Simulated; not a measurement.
Consider this model of amorphous silicon (Si$_{80}$). The frame is taken from the quench, at a set temperature of 300 K (mean kinetic temperature of the stretch 313 K), run with the CHGNet potential and a short-range wall. The volume is set by the preparation, not predicted. It is a model cell: composition and starting density were chosen by hand, and all elements were melted together. Levels lie close to the Fermi energy in this frame, and no moments were tried. The stretch lasted under a few ps.

```yaml
crystal:
  lattice:
    - [11.66086, 0.00000, 0.00000]
    - [0.00000, 11.66086, 0.00000]
    - [0.00000, 0.00000, 11.66086]
  atoms:
    - { symbol: Si, position: [0.26682, 0.01005, 0.02573] }
    - { symbol: Si, position: [0.37496, 0.15579, 0.29639] }
    - { symbol: Si, position: [0.25774, 0.85978, 0.28125] }
    - { symbol: Si, position: [0.21438, 0.45717, 0.24683] }
    - { symbol: Si, position: [0.18934, 0.25123, 0.27398] }
    - { symbol: Si, position: [0.73762, 0.24071, 0.49494] }
    - { symbol: Si, position: [0.45497, 0.81100, 0.74953] }
    - { symbol: Si, position: [0.78976, 0.37855, 0.73898] }
    - { symbol: Si, position: [0.40320, 0.23125, 0.47064] }
    - { symbol: Si, position: [0.70191, 0.93334, 0.83991] }
    - { symbol: Si, position: [0.25989, 0.27849, 0.86225] }
    - { symbol: Si, position: [0.80003, 0.11773, 0.34701] }
    - { symbol: Si, position: [0.95798, 0.00121, 0.38540] }
    - { symbol: Si, position: [0.57509, 0.35646, 0.47432] }
    - { symbol: Si, position: [0.20288, 0.40975, 0.56446] }
    - { symbol: Si, position: [0.03770, 0.69321, 0.02465] }
    - { symbol: Si, position: [0.64355, 0.65192, 0.60675] }
    - { symbol: Si, position: [0.50403, 0.41497, 0.13987] }
    - { symbol: Si, position: [0.18775, 0.82573, 0.72208] }
    - { symbol: Si, position: [0.64801, 0.50071, 0.02090] }
    - { symbol: Si, position: [0.10149, 0.60854, 0.50456] }
    - { symbol: Si, position: [0.85422, 0.04241, 0.76988] }
    - { symbol: Si, position: [0.27736, 0.54812, 0.41348] }
    - { symbol: Si, position: [0.56535, 0.68632, 0.41218] }
    - { symbol: Si, position: [0.49700, 0.99102, 0.84931] }
    - { symbol: Si, position: [0.96099, 0.98534, 0.94028] }
    - { symbol: Si, position: [0.88678, 0.64728, 0.89504] }
    - { symbol: Si, position: [0.11916, 0.23050, 0.46946] }
    - { symbol: Si, position: [0.35035, 0.73547, 0.40594] }
    - { symbol: Si, position: [0.98620, 0.33255, 0.70038] }
    - { symbol: Si, position: [0.52365, 0.26687, 0.01040] }
    - { symbol: Si, position: [0.39021, 0.13933, 0.92403] }
    - { symbol: Si, position: [0.07437, 0.20650, 0.82261] }
    - { symbol: Si, position: [0.32335, 0.46579, 0.89783] }
    - { symbol: Si, position: [0.71840, 0.75561, 0.91995] }
    - { symbol: Si, position: [0.77643, 0.40467, 0.18092] }
    - { symbol: Si, position: [0.32791, 0.08063, 0.60862] }
    - { symbol: Si, position: [0.81121, 0.21215, 0.16301] }
    - { symbol: Si, position: [0.52284, 0.12271, 0.70091] }
    - { symbol: Si, position: [0.20344, 0.73729, 0.91117] }
    - { symbol: Si, position: [0.93233, 0.66096, 0.70810] }
    - { symbol: Si, position: [0.16101, 0.04802, 0.70959] }
    - { symbol: Si, position: [0.38005, 0.88043, 0.13569] }
    - { symbol: Si, position: [0.65337, 0.13445, 0.04881] }
    - { symbol: Si, position: [0.73621, 0.68624, 0.27616] }
    - { symbol: Si, position: [0.80811, 0.53716, 0.60591] }
    - { symbol: Si, position: [0.73957, 0.81019, 0.12077] }
    - { symbol: Si, position: [0.31632, 0.27047, 0.65973] }
    - { symbol: Si, position: [0.04841, 0.53348, 0.15894] }
    - { symbol: Si, position: [0.88304, 0.55802, 0.26668] }
    - { symbol: Si, position: [0.65088, 0.98558, 0.34402] }
    - { symbol: Si, position: [0.52199, 0.94167, 0.50291] }
    - { symbol: Si, position: [0.05615, 0.79506, 0.57833] }
    - { symbol: Si, position: [0.58942, 0.95761, 0.13786] }
    - { symbol: Si, position: [0.07174, 0.94088, 0.23935] }
    - { symbol: Si, position: [0.33304, 0.00133, 0.41732] }
    - { symbol: Si, position: [0.63238, 0.84795, 0.66036] }
    - { symbol: Si, position: [0.45944, 0.58953, 0.68710] }
    - { symbol: Si, position: [0.84358, 0.84430, 0.59707] }
    - { symbol: Si, position: [0.52381, 0.43774, 0.85039] }
    - { symbol: Si, position: [0.80290, 0.84044, 0.39328] }
    - { symbol: Si, position: [0.12950, 0.10858, 0.13060] }
    - { symbol: Si, position: [0.35932, 0.71459, 0.03137] }
    - { symbol: Si, position: [0.99120, 0.00166, 0.59969] }
    - { symbol: Si, position: [0.95361, 0.38484, 0.04323] }
    - { symbol: Si, position: [0.53344, 0.64132, 0.91193] }
    - { symbol: Si, position: [0.14490, 0.93048, 0.88402] }
    - { symbol: Si, position: [0.09527, 0.51315, 0.70327] }
    - { symbol: Si, position: [0.71984, 0.18560, 0.70011] }
    - { symbol: Si, position: [0.33338, 0.51983, 0.09605] }
    - { symbol: Si, position: [0.94243, 0.50420, 0.46043] }
    - { symbol: Si, position: [0.97381, 0.17391, 0.01867] }
    - { symbol: Si, position: [0.34478, 0.84000, 0.57914] }
    - { symbol: Si, position: [0.46079, 0.51990, 0.49100] }
    - { symbol: Si, position: [0.94228, 0.30814, 0.50494] }
    - { symbol: Si, position: [0.94116, 0.85224, 0.10539] }
    - { symbol: Si, position: [0.54281, 0.28288, 0.29368] }
    - { symbol: Si, position: [0.26270, 0.60456, 0.76013] }
    - { symbol: Si, position: [0.81056, 0.46431, 0.91924] }
    - { symbol: Si, position: [0.52274, 0.32807, 0.67322] }
```

Method: PBE, scalar-relativistic without spin-orbit coupling (plane waves to 420 eV, PAW). Sampling: one k-point at (1/4, 1/4, 1/4); Fermi-Dirac width 0.05 eV; no spin polarisation. One k-point is coarse where levels lie close to the Fermi energy, as here: forces can move by some tenths of an eV/Å on a denser mesh.

Question: What static pressure (without the ions' kinetic part) does the frame have on this sampling and cutoff?

Answer: 0.23 GPa

Question: Predict the force on each atom.

Answer: 
| atom | Fx | Fy | Fz |
|---|---|---|---|
| Si1 | 0.82 | 0.38 | -0.11 |
| Si2 | -0.04 | 0.58 | -1.75 |
| Si3 | -0.73 | 0.33 | 0.91 |
| Si4 | -0.39 | -0.27 | -0.58 |
| Si5 | 0.41 | -0.46 | 0.03 |
| Si6 | 1.70 | -0.04 | 0.71 |
| Si7 | -0.47 | -0.51 | 0.29 |
| Si8 | 0.18 | -0.07 | -0.21 |
| Si9 | 0.64 | 0.85 | 1.04 |
| Si10 | -0.80 | 0.78 | -0.45 |
| Si11 | -0.20 | -0.13 | -0.77 |
| Si12 | -0.27 | 0.51 | -0.31 |
| Si13 | -0.78 | -0.65 | 1.59 |
| Si14 | 0.27 | -0.18 | 0.62 |
| Si15 | 0.09 | -0.90 | -1.01 |
| Si16 | -0.21 | -0.40 | 0.21 |
| Si17 | -0.46 | 0.21 | -0.55 |
| Si18 | -0.33 | 0.33 | 0.21 |
| Si19 | 1.10 | -0.81 | -1.58 |
| Si20 | -0.57 | -0.02 | 1.10 |
| Si21 | 0.53 | 0.11 | 0.56 |
| Si22 | 0.41 | 0.00 | -0.12 |
| Si23 | -1.17 | -0.62 | 0.24 |
| Si24 | 0.02 | 0.03 | 0.21 |
| Si25 | 0.93 | -0.68 | -0.30 |
| Si26 | -0.90 | -0.06 | 0.34 |
| Si27 | -0.14 | 0.47 | 0.75 |
| Si28 | 0.78 | 0.28 | -0.29 |
| Si29 | 0.57 | -0.35 | 0.37 |
| Si30 | -0.38 | 0.78 | 0.13 |
| Si31 | -1.10 | 0.32 | -0.79 |
| Si32 | -0.40 | 0.39 | 0.85 |
| Si33 | 0.21 | -0.57 | 0.56 |
| Si34 | 0.20 | -0.40 | 0.49 |
| Si35 | -0.38 | -0.75 | 0.99 |
| Si36 | 0.05 | 0.75 | -0.47 |
| Si37 | 0.65 | -1.05 | -0.50 |
| Si38 | -0.10 | -0.89 | -0.39 |
| Si39 | -0.20 | -0.52 | -0.87 |
| Si40 | -0.30 | -0.82 | 0.32 |
| Si41 | 0.37 | 0.23 | -1.43 |
| Si42 | -0.95 | 0.25 | 0.11 |
| Si43 | 1.30 | 0.90 | -0.93 |
| Si44 | 1.27 | -1.05 | 0.57 |
| Si45 | -0.60 | 0.59 | 0.57 |
| Si46 | -0.29 | 0.10 | 0.35 |
| Si47 | -0.37 | 0.34 | -0.80 |
| Si48 | 0.53 | 1.73 | 0.62 |
| Si49 | -0.06 | 0.07 | -0.87 |
| Si50 | -0.13 | -1.35 | 1.04 |
| Si51 | -0.24 | -0.88 | -0.34 |
| Si52 | 0.59 | 0.45 | -0.28 |
| Si53 | -0.67 | -0.39 | 0.03 |
| Si54 | 0.02 | 0.02 | 1.13 |
| Si55 | 0.37 | 0.24 | -0.78 |
| Si56 | 0.26 | -0.34 | 0.22 |
| Si57 | 0.69 | 0.38 | -0.31 |
| Si58 | 0.40 | -0.06 | 0.28 |
| Si59 | -0.35 | -0.58 | 0.31 |
| Si60 | -0.40 | -0.11 | -0.22 |
| Si61 | 0.27 | 1.01 | 0.22 |
| Si62 | -0.28 | 0.59 | 0.98 |
| Si63 | 1.31 | -0.84 | -0.06 |
| Si64 | -0.55 | -0.43 | -0.55 |
| Si65 | -0.42 | -0.11 | 0.37 |
| Si66 | 0.16 | 1.22 | 0.09 |
| Si67 | 0.24 | 0.92 | 0.74 |
| Si68 | -0.73 | 0.42 | -0.43 |
| Si69 | 0.34 | 0.51 | -0.53 |
| Si70 | 0.22 | 0.00 | -0.16 |
| Si71 | -1.05 | 0.04 | -1.27 |
| Si72 | 0.50 | 0.33 | 0.10 |
| Si73 | -0.52 | -0.03 | 0.78 |
| Si74 | 0.60 | 0.48 | 0.02 |
| Si75 | -0.79 | -0.11 | 0.13 |
| Si76 | -0.04 | 0.51 | -0.33 |
| Si77 | 0.07 | -0.54 | -1.33 |
| Si78 | -0.27 | 0.04 | 0.28 |
| Si79 | 0.70 | -0.65 | -0.14 |
| Si80 | -0.74 | 0.15 | 0.34 |
(forces in eV/Å)
